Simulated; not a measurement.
A structure of (Hf,La)(O,F)O alloy cell HfLa3F3O5 (polar orthorhombic (Pca2_1) start) off equilibrium:

```xyz
24
Lattice="-0.1996 5.7286 5.6497 0.0865 -5.6993 5.6208 5.8945 -5.8630 -0.0736" Properties=species:S:1:pos:R:3 pbc="T T T"
La     0.0805    -4.1910     6.8516
La    -0.1397     1.5136     6.9264
La     5.8541    -7.5723     4.0425
Hf     5.8006    -1.8549     3.9700
Hf     2.5795     1.8396     4.1350
La     2.7858    -4.2776     4.0567
La     2.9428    -1.6952     6.8116
La     3.1902    -7.4147     7.0449
F      2.1351    -5.3168     8.0588
F      2.0101     0.3936     7.5671
F      4.1794    -5.8576     5.3407
F      3.3219     0.0337     4.9821
F      0.8207     0.4868     4.7504
O      0.9318    -5.8048     4.9961
F      4.8463    -6.1310     2.3768
O      5.1891    -6.3469     8.0775
O      4.0639    -3.2061     8.3594
O      4.3922    -3.2473     2.6944
O      1.4271     2.9227     5.3926
O      1.4833    -2.8715     5.4980
O      4.3672    -8.8413     5.3779
O      4.5058    -2.7479     5.3570
O      1.3739    -2.7239     8.4527
O      1.3834    -2.8097     2.6881
```

The numbers are results of PBE (plane waves to 420 eV, PAW), not measurements. Scalar-relativistic, without spin–orbit coupling. Its k-point mesh 4×4×4, Fermi–Dirac width 0.01 eV.

### Question
What forces act on the atoms (eV/Å, in the order given), and what is the pressure?

### Answer
```csv
atom,Fx,Fy,Fz
La1,-0.145,-0.117,-0.172
La2,-0.043,0.008,-0.001
La3,-0.179,-0.044,-0.099
Hf4,-0.152,-0.028,0.022
Hf5,0.106,-0.478,0.102
La6,-0.060,0.043,0.080
La7,0.168,-0.033,0.081
La8,0.109,0.028,-0.153
F9,-0.050,-0.045,-0.061
F10,-0.009,-0.063,0.007
F11,-0.074,0.016,0.017
F12,0.108,-0.044,0.021
F13,0.006,-0.057,0.083
O14,0.219,0.279,0.127
F15,-0.074,-0.066,0.047
O16,-0.102,0.075,-0.273
O17,0.140,0.234,-0.239
O18,-0.067,0.000,-0.067
O19,-0.014,0.011,0.174
O20,-0.016,0.007,0.090
O21,0.234,0.198,0.134
O22,-0.209,-0.061,0.229
O23,0.105,0.130,-0.187
O24,-0.005,0.005,0.038
```

Pressure: 0.82 GPa.
